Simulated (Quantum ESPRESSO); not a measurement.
Band structure of Ge3N4 (Fd-3m, 14 atoms in the cell).

```
Ge3N4
1.0
   -4.19489     0.00000     4.19489
    0.00000     4.19489     4.19489
   -4.19489     4.19489     0.00000
Ge N
6 8
Cartesian
 -5.24361   5.24361   5.24361
 -3.14617   5.24361   3.14617
 -3.14617   3.14617   5.24361
 -5.24361   3.14617   3.14617
  0.00000   0.00000   0.00000
 -2.09745   2.09745   2.09745
 -3.21463   5.17515   5.17515
 -7.27260   7.27260   7.27260
 -5.17515   3.21463   5.17515
 -5.31207   5.31207   7.27260
 -5.17515   5.17515   3.21463
 -5.31207   7.27260   5.31207
 -3.21463   3.21463   3.21463
 -7.27260   5.31207   5.31207
```

Method of the run: revPBE, GBRV 1.5 ultrasoft (PBE) pseudopotentials (plane waves; Quantum ESPRESSO 7.5).

Settings: ecutwfc = 50 Ry; ecutrho = 250 Ry; occupations = smearing; smearing = gauss; degauss = 0.00147 Ry; input_dft = revpbe; potentials = {Ge: ge_pbe_v1.4.uspp.F.UPF, N: n_pbe_v1.2.uspp.F.UPF}; K_POINTS = automatic 4 4 4 0 0 0; nbnd = 74; conv_thr = 1e-11 Ry; mixing_beta = 0.4.

The starting cell comes from a database of computed structures (which also holds hypothetical and non-ambient phases and stackings), without a prior relaxation at this level. Its lattice was rescaled by a random factor within 2.5 % of one.

### Question
Predict the gap along the standard path and the places of the band edges.

### Answer
The gap along the path is 1.64 eV, direct at Γ to within 0.01 eV.

Levels in eV from the top of the valence band on the SCF mesh, bands 59 to 66:
```tsv
point	59	60	61	62	63	64	65	66
Γ	-0.30	0.00	0.00	0.00	1.64	2.11	2.11	2.11
X	-0.92	-0.92	-0.15	-0.15	4.53	4.53	5.32	5.32
W	-1.12	-1.12	-0.39	-0.39	4.86	4.86	5.37	5.37
K	-1.38	-1.08	-0.55	-0.04	4.56	4.61	5.29	5.38
L	-0.66	-0.52	-0.09	-0.09	3.43	3.45	4.57	4.57
U	-1.38	-1.08	-0.55	-0.04	4.56	4.61	5.29	5.38
```
